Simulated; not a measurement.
# Effective masses and thermopower of C (Imma)

Data:

```
C
1.0
    0.05109     1.82650     1.76454
    1.82650     0.05109     1.76454
    1.87760     1.87760     0.00000
C
2
Cartesian
  0.00000   0.00000   0.00135
  0.93880   0.93880   0.88092
```

The numbers are results of PBE, rigid bands (plane waves, PAW, scalar-relativistic), not measurements. Condition of this run: uniaxial stress along [110] of -55 GPa (compression positive) (the target of the relaxation). Geometry: cell and atoms relaxed with PBEsol, then loaded as said.

```yaml
band_gap: 2.91 eV
electron conductivity mass (300 K, dilute): 0.31 (x), 0.31 (y), 7.2 (z) mₑ
hole conductivity mass (300 K, dilute): 0.32 (x), 0.32 (y), 0.61 (z) mₑ
effective density of states N_c (300 K): 4.3e19 cm⁻³
effective density of states N_v (300 K): 6.1e18 cm⁻³
density_of_states_mass_electrons: 1.43 mₑ
density_of_states_mass_holes: 0.39 mₑ
Seebeck coefficient, n-type 1e19 cm⁻³, 300 K: -333 μV/K
best n-type power factor at 300 K for τ = 10 fs (best axis; densities from 1e16 to 1e21 cm⁻³ tried, whether or not they can be reached): 16.2 μW/(cm·K²) at 1e20 cm⁻³
Seebeck coefficient, p-type 1e19 cm⁻³, 300 K: 186 μV/K
```

Rigid bands; masses and Seebeck coefficients take one relaxation time τ for all states and one kind of carrier; polarons and phonon drag are left out. Spin-orbit coupling is left out. Geometry: cell and atoms relaxed with PBEsol.
